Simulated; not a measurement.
# Al2Cu, response to strain

Start from Al2Cu (space group I4/mcm, No. 140; a = 6.060 Å, c = 4.875 Å). Axes: x, y, z lie along a, b, c of the conventional cell.

Strains are applied to the cell and any free atomic positions relax; under biaxial strain the out-of-plane vector relaxes too.

Computed with PBE, scalar-relativistic without spin-orbit coupling.

Candidates:
(a) strain tensor (xx, yy, zz, yz, xz, xy) = (+1.19, +1.96, +1.00, +1.60, +1.72, +0.99) %
(b) uniaxial strain ε_yy = −3.63 %
(c) uniaxial strain ε_zz = +1.12 %
(d) biaxial strain +0.92 %, plane normal [001], relaxed out of plane
(e) isotropic strain −3.49 %

Notes on the quantities. energy relative to the base: free energy F.

Problem. Order them by energy relative to the base, lowest first.

Solution. (c) uniaxial strain ε_zz = +1.12 % (+1.0 meV/atom), (d) biaxial strain +0.92 %, plane normal [001], relaxed out of plane (+1.6 meV/atom), (b) uniaxial strain ε_yy = −3.63 % (+11 meV/atom), (a) strain tensor (xx, yy, zz, yz, xz, xy) = (+1.19, +1.96, +1.00, +1.60, +1.72, +0.99) % (+11 meV/atom), (e) isotropic strain −3.49 % (+58 meV/atom)

A biaxial case was relaxed in a doubled cell and then solved in the primitive one. Without a gap, meshes like the base's 12×12×12 leave anisotropic stresses uncertain by several tenths of a GPa, and small strain energies with them. Whether these cells are dynamically stable was not tested. All final runs are without spin polarisation.
